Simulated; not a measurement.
A computed series for ZrO2: alloy series

Start from ZrO₂ in the fluorite structure (space group Fm-3m, No. 225; a = 5.116 Å).

The other end (x = 1) is HfO2 in the fluorite structure (space group Fm-3m, No. 225): 11.04 Å³/atom, gap 3.75 eV; this end may not be an ambient phase.

Hf replaces a fraction x of Zr; each row is one arrangement (x, atoms in the cell, starting space group or random), with cell and atoms relaxed within the symmetry of the ordered fluorite cell.

Levels (PAW): PBE (420 eV, no SOC); PBEsol (420 eV, no SOC).

The base cell above is that of PBE; each level relaxes its own structures.

| case | shift of the gap caused by the change, PBE | shift of the gap caused by the change, PBEsol |
|---|---|---|
| x(Hf) = 0.25, 12 atoms, I4/mmm | +0.03 eV | +0.02 eV |
| x(Hf) = 0.5, 12 atoms, I4_1/amd | +0.15 eV | +0.13 eV |
| x(Hf) = 0.667, 9 atoms, I4/mmm | +0.16 eV | +0.15 eV |
| x(Hf) = 0.75, 12 atoms, I4/mmm | +0.14 eV | +0.11 eV |

The two levels differ by at most about 0.03 eV. They put the cases in the same order.

These are small ordered cells, not random alloys; other orderings at the same x differ. Spin-orbit coupling, missing from the scalar runs, can matter with Hf. No phonon test of stability was made; cubic fluorite ZrO2 and HfO2 are known to be unstable at low temperature against oxygen displacements, which the symmetry kept here shuts out and which would change the gaps. This is not the structure that ZrO2 has at room temperature and ambient pressure. This is not the structure that HfO2 has at room temperature and ambient pressure.
